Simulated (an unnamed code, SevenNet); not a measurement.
For TaS2 (R3m, No. 160, 3 atoms in the cell; start mp-10014; a measured phase of this formula has another space group), the machine-learned potential SevenNet-0 (trained on PBE and PBE+U data) gives:

```
Item                   Result
-------------------  --------
lattice constant a    3.345 Å
lattice parameter c  20.148 Å
```

Problem. What does HSE06 (PAW; the unnamed code) give for the same quantities?

Solution. 
- lattice constant a: 3.328 Å (falls by 0.5 %)
- lattice parameter c: 20.269 Å (goes up by 0.6 %)

Changes are worked out from the printed values. The small change in c isn't resolved: TaS2 is layered and very soft along c, and the HSE06 cell keeps a pressure of 0.02 GPa. A fit to the pressure puts its volume at 21.77 instead of 21.60 Å³/atom. Neither level has a dispersion correction, so both leave the layers too far apart.

Unless a cell is named, each level is at its own relaxed cell (SevenNet-0 21.69, HSE06 21.60 Å³/atom).

Levels without +SOC leave out spin–orbit coupling, which shifts energies and cells of such heavy elements.

Caveats: the relaxation could not lower the start's symmetry, so the cell can be a saddle point above a distorted one (SevenNet-0, HSE06). The unnamed code's density-functional and Hartree–Fock values are scalar-relativistic unless marked +SOC, with PAW data made under PBE.

A start named mp-… is a Materials Project structure, which need not be a measured phase.
